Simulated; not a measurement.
## SnS2: thickness series

Start from SnS$_{2}$ in the CdI2 type structure (space group P-3m1, No. 164; a = 3.626 Å, c = 5.573 Å; layered, stacked along the Cartesian z axis).

Free-standing slabs (3 atom(s) a layer) normal to the stacking axis with 15 Å of vacuum; in-plane cell relaxed.

Computed with an electronic-structure code, PBEsol-D3(BJ), PAW, cutoff 420 eV, spin-orbit coupling left out.

Notes on the quantities. excess energy per area of both faces: slab less bulk energy over the cell's area: twice a surface energy.

```json
[
 {"variant": "base", "excess energy per area of both faces": "–", "smallest direct gap": "1.58 eV", "band gap": "0.96 eV", "gap character": "–"},
 {"variant": "1 layer", "excess energy per area of both faces": "0.51 J/m²", "smallest direct gap": "1.81 eV", "band gap": "1.52 eV", "gap character": "indirect, Γ–M (23 % along) → M"},
 {"variant": "2 layers", "excess energy per area of both faces": "0.53 J/m²", "smallest direct gap": "___", "band gap": "___", "gap character": "___"},
 {"variant": "3 layers", "excess energy per area of both faces": "0.53 J/m²", "smallest direct gap": "1.65 eV", "band gap": "1.31 eV", "gap character": "indirect, K–Γ (70 % along) → k = (0, 0.455, 0) in the run's primitive reciprocal basis"}
]
```

Task: Some entries are withheld; estimate them.

Result: 
- 2 layers, smallest direct gap: 1.69 eV
- 2 layers, band gap: 1.44 eV
- 2 layers, gap character: indirect, K–Γ (60 % along) → M

The excess energy carries the mismatch between the slab's and the bulk's meshes. Whether these cells are dynamically stable was not tested.
